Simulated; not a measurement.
The reference is MoTe₂ (space group P6_3/mmc, No. 194; a = 3.434 Å, c = 13.329 Å; layered, stacked along the Cartesian z axis).

The values are results of Kohn–Sham DFT with the PBEsol-D3(BJ) functional, run with PAW and 420 eV plane waves, no spin-orbit coupling, not measurements.

Strains are applied to the cell and any free atomic positions relax.

One change was made to it. Results:

| quantity | base | after |
|---|---|---|
| energy relative to the base (free energy F) | 0 meV/atom | +21 meV/atom |
| band gap | 0.33 eV | 0.56 eV |
| pressure (mean of the normal stresses, compression positive) | 0.00 GPa | -3.74 GPa |
| width of the top valence band | 1.19 eV | 1.09 eV |

**Question.** Name the change that was made.
A) isotropic strain +1.20 %
B) isotropic strain +2.40 %
C) isotropic strain +0.60 %
D) isotropic strain +1.80 %

**Answer.** B, isotropic strain +2.40 %. For comparison, the band gap in the other runs: isotropic strain +1.20 % gives 0.46 eV; isotropic strain +1.80 % gives 0.52 eV; isotropic strain +0.60 % gives 0.40 eV.

With Te present, leaving out spin-orbit coupling can change the band edges. Stability against distortions was not tested.
